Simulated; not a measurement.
Bond-angle distributions (per cent of the angles at each element, bins of 10°) of a relaxed model of amorphous Ti₂₄Si₂₄ at 4.08 g/cm³. All values below come from PBE, scalar-relativistic without spin-orbit coupling (plane waves to 420 eV, PAW).

A CHGNet melt-quench gave the starting glass, which DFT then relaxed. The hot cell started wider than the set density and was brought back towards it in steps. It is the lowest in DFT energy of 2 quenches. It is a model cell: composition and starting density were chosen by hand, and all elements were melted together. No dispersion term was used. Its density started from a set value of 3.90 and ended at 4.08 g/cm³. The quench (nominally 160 K/ps over its main leg) was far faster than any real one, so the model tends to hold more defects than a real film. One small periodic cell is one sample of the glass; other quenches scatter about these values. Volume and shape were free in the relaxation. On a 2×2×2 Γ-centred mesh force components of up to 0.19 eV/Å stay, since the relaxation ran on one k-point at (1/4, 1/4, 1/4).

Bonds are counted up to Ti-Ti 3.92 Å, Ti-Si 3.32 Å, Si-Si 2.74 Å. Angles below 50° count towards the total but are not listed, so the columns add up to less than 100.

```json
[
 {"angle (°)": "50-60", "at Ti": "19", "at Si": "9"},
 {"angle (°)": "60-70", "at Ti": "6", "at Si": "18"},
 {"angle (°)": "70-80", "at Ti": "3", "at Si": "16"},
 {"angle (°)": "80-90", "at Ti": "7", "at Si": "7"},
 {"angle (°)": "90-100", "at Ti": "12", "at Si": "4"},
 {"angle (°)": "100-110", "at Ti": "13", "at Si": "6"},
 {"angle (°)": "110-120", "at Ti": "7", "at Si": "7"},
 {"angle (°)": "120-130", "at Ti": "4", "at Si": "12"},
 {"angle (°)": "130-140", "at Ti": "7", "at Si": "9"},
 {"angle (°)": "140-150", "at Ti": "6", "at Si": "6"},
 {"angle (°)": "150-160", "at Ti": "5", "at Si": "3"},
 {"angle (°)": "160-170", "at Ti": "2", "at Si": "2"},
 {"angle (°)": "170-180", "at Ti": "0", "at Si": "0"}
]
```

They go with these counts of neighbours within the cut-offs, cation contacts included: Ti mean 14.9, most often 16; Si mean 8.8, most often 9.
